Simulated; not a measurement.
The starting structures come from a database of crystals and need not be the phases stable at ambient conditions.

 Where the default PAW files enter, the runs use the earlier of the program's two default sets.

Given:

```
CELL_PARAMETERS angstrom
      5.28485     0.00000     0.00000
     -2.64242     5.08043     0.00000
      2.64242     1.37437     4.36559
ATOMIC_POSITIONS crystal
  Li 0.27562 0.91343 0.36219
  Li 0.72438 0.08657 0.63781
  Nb 0.71121 0.56681 0.14440
  Nb 0.28879 0.43319 0.85560
  O  0.22175 0.26759 0.21609
  O  0.77825 0.73241 0.78391
  O  0.48368 0.26759 0.56216
  O  0.51632 0.73241 0.43784
  O  0.82975 0.26759 0.95416
  O  0.17025 0.73241 0.04584
```

Space group of this cell: R-3. The cell is taken as given; by r2SCAN its mean pressure is -8.9 GPa.

Computed with r2SCAN (plane waves, PAW).

The current runs along the normal of the first two printed vectors; no spin-orbit coupling. Scaled by the factor s: both lengths across the current (ions clamped). The meshes follow the cell: 8×6×8 and 8×6 across at s = 0.98, 8×8×8 and 6×6 across at s = 1.00, 8×6×8 and 6×6 across at s = 1.02.

```json
[
 {"s": "0.98", "mean pressure (GPa)": "-1.9", "band gap (eV)": "?"},
 {"s": "1.00", "mean pressure (GPa)": "-8.9", "band gap (eV)": "4.23"},
 {"s": "1.02", "mean pressure (GPa)": "-14.5", "band gap (eV)": "3.99"}
]
```

Task: Take the slope of the band gap against ln s from the two given rows, extrapolate to s = 0.98, and say what the run there gives.

Result: Slope = (3.99 − 4.23) / ln 1.02 = -12.1 eV. The line gives 4.23 + (-12.1) × ln 0.98 = 4.47 eV. The run gives 4.35 eV, 0.12 eV under the line: the gap rises by only about half the predicted step. The gaps are read on the k-meshes, which differ between s = 1.00 and the other two rows, so part of the departure may come from the meshes.
